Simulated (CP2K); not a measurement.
CP2K run on Al2CdS4 (I-4, 7 atoms in the cell): relaxation of cell and atoms.

Level of theory: CP2K 2026.2 with PBEsol, GPW, DZVP-MOLOPT-SR-GTH basis, GTH-PBE potentials (GTH_POTENTIALS).

```
CELL_PARAMETERS angstrom
      6.44132     0.00000     0.00000
      1.59062     6.24183     0.00000
     -4.01597    -3.12092     3.95252
ATOMIC_POSITIONS crystal
  Al 0.75000 0.25000 0.50000
  Al 0.50000 0.50000 0.00000
  Cd 0.00000 0.00000 0.00000
  S  0.60110 0.14559 0.01519
  S  0.85441 0.86960 0.45551
  S  0.13040 0.58591 0.98481
  S  0.41409 0.39890 0.54449
```

Reference input (self-consistent single point, DFT PBEsol, GPW, DZVP-MOLOPT-SR-GTH basis, GTH-PBE potentials (GTH_POTENTIALS)): CUTOFF = 500 Ry; REL_CUTOFF = 50 Ry; KPOINTS/SCHEME = MONKHORST-PACK 6 6 6; GAMMA_CENTERED = T; XC_FUNCTIONAL = PBE:PBESOL; Al/BASIS_SET = DZVP-MOLOPT-SR-GTH-q3; Al/POTENTIAL = GTH-PBE-q3; Cd/BASIS_SET = DZVP-MOLOPT-SR-GTH-q12; Cd/POTENTIAL = GTH-PBE-q12; S/BASIS_SET = DZVP-MOLOPT-SR-GTH-q6; S/POTENTIAL = GTH-PBE-q6; METHOD = GPW. This run's input differs from it in these lines:

```diff
@@ -2,3 +2,3 @@
   PROJECT bulk
-  RUN_TYPE ENERGY_FORCE
+  RUN_TYPE CELL_OPT
   PRINT_LEVEL MEDIUM
@@ -14,2 +14,3 @@
       EPS_DEFAULT 1E-10
+      EXTRAPOLATION USE_GUESS
     &END QS
@@ -97,2 +98,20 @@
 &END FORCE_EVAL
+&MOTION
+  &CELL_OPT
+    OPTIMIZER BFGS
+    MAX_ITER 60
+    MAX_FORCE 4E-4
+    RMS_FORCE 3E-4
+    EXTERNAL_PRESSURE [GPa] 0
+    PRESSURE_TOLERANCE [bar] 200
+  &END CELL_OPT
+  &PRINT
+    &CELL ON
+    &END CELL
+    &RESTART OFF
+    &END RESTART
+    &RESTART_HISTORY OFF
+    &END RESTART_HISTORY
+  &END PRINT
+&END MOTION
```

Output (repeated stretches shortened):

```
 SCF WAVEFUNCTION OPTIMIZATION

  Step     Update method      Time    Convergence         Total energy    Change
     1 NoMix/Diag. 0.20E+00      -     1.77078066       -91.2554956224 -9.13E+01
     2 Broy./Diag. 0.20E+00      -     0.05425835       -90.6153460299  6.40E-01
     3 Broy./Diag. 0.20E+00      -     0.12623520       -90.9461868796 -3.31E-01
     4 Broy./Diag. 0.20E+00      -     0.00659976       -91.2163750572 -2.70E-01
     5 Broy./Diag. 0.20E+00      -     0.00299950       -91.1203581897  9.60E-02
     6 Broy./Diag. 0.20E+00      -     0.00109787       -91.1047005905  1.57E-02
   [... 6 lines left out ...]
    13 Broy./Diag. 0.20E+00      -     0.00000218       -91.0975166507  1.03E-05
    14 Broy./Diag. 0.20E+00      -     0.00000027       -91.0975128301  3.82E-06
    15 Broy./Diag. 0.20E+00      -     0.00000034       -91.0975133189 -4.89E-07
    16 Broy./Diag. 0.20E+00      -     0.00000005       -91.0975139132 -5.94E-07
  *** SCF run converged in    16 steps ***

  Overlap energy of the core charge distribution:               0.00000000034000
  Self energy of the core charge distribution:               -181.85955147604304
  Core Hamiltonian energy:                                     48.09763378018680
  Hartree energy:                                              59.76815817294672
  Exchange-correlation energy:                                -17.10375439059083

  Total energy:                                               -91.09751391316033

                     Mulliken Population Analysis

 #  Atom  Element  Kind  Atomic population                           Net charge
       1     Al       1          2.815091                              0.184909
       2     Al       1          2.745410                              0.254590
   [... lines left out ...]
  Total energy:                                               -91.09760566772762
 OPT| Pressure deviation [bar]                                   2833.9621493246
 OPT| Pressure tolerance [bar]                                    200.0000000000
 OPT| Pressure is converged                                                   NO
  Total energy:                                               -91.09851976274295
 OPT| Pressure deviation [bar]                                   -138.7814294431
 OPT| Pressure tolerance [bar]                                    200.0000000000
 OPT| Pressure is converged                                                  YES
 ***                    GEOMETRY OPTIMIZATION COMPLETED                      ***
  Total energy:                                               -91.09851976274295
   [... lines left out ...]
       5     S        3          6.109833                             -0.109833
       6     S        3          6.109809                             -0.109809
       7     S        3          6.110234                             -0.110234
 # Total charge                             42.000000                  0.000000

 ENERGY| Total FORCE_EVAL ( QS ) energy [hartree]            -91.098519762742953
```

The run converged. 

Summary of the result:
| Item | Value |
|---|---|
| Free energy E − TS | -2478.9170 eV |
| Top of the valence band (on the code's own zero) | 2.71 eV |
| Gap on the k-point mesh | 2.73 eV |
| Pressure | -0.01 GPa |
| Largest force (vector length) | 0.026 eV/Å |
| Final cell | a = 6.4139 Å, b = 6.4150 Å, c = 6.4109 Å, α = 128.80°, β = 128.71°, γ = 75.53° |
| Final volume per atom | 22.28 Å³ |
| Relaxation steps | 16 |

The starting cell comes from a database of computed structures (which also holds hypothetical and non-ambient phases and stackings), without a prior relaxation at this level. Symmetry was not imposed during the relaxation: in I-4 the three primitive vectors are equally long and α = β, so the small differences in the final cell are leftovers of the finite convergence thresholds, not evidence of a real distortion. Values carry the incompleteness of an atom-centred basis. The potentials were made for another functional than the one used.

Cost on one core of a shared machine: roughly 7 min.
